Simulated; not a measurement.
Take CdGeAs2 in the chalcopyrite structure (space group I-42d, No. 122) as the base.

```
CdGeAs2
1.0
   -3.02366     3.02366     5.74486
    3.02366    -3.02366     5.74486
    3.02366     3.02366    -5.74486
Cd Ge As
2 2 4
Direct
  0.75000   0.25000   0.50000
  0.00000   0.00000   0.00000
  0.25000   0.75000   0.50000
  0.50000   0.50000   0.00000
  0.15172   0.12500   0.52672
  0.59828   0.62500   0.47328
  0.37500   0.84828   0.97328
  0.87500   0.40172   0.02672
```

Cartesian axes are those of the cell as printed.

Level of theory: PBE (PAW, without spin-orbit coupling).

For the base:

Pressure: -0.01 GPa
Shortest interatomic distance: 2.484 Å

Now apply this change: uniaxial strain ε_yy = +2.97 %, all other strain components held at zero, atoms relaxed at fixed cell.

Question: How does this affect the largest internal atomic displacement, pressure, energy relative to the base and shortest interatomic distance?

Answer: The largest internal atomic displacement amounts to 0.015 Å; the pressure (mean of the normal stresses, compression positive) decreases by 1.46 GPa, from -0.01 GPa to -1.47 GPa; the energy increases by 5.6 meV/atom; the shortest interatomic distance goes up by 0.017 Å (2.484 Å → 2.501 Å).

Stability against distortions was not tested.
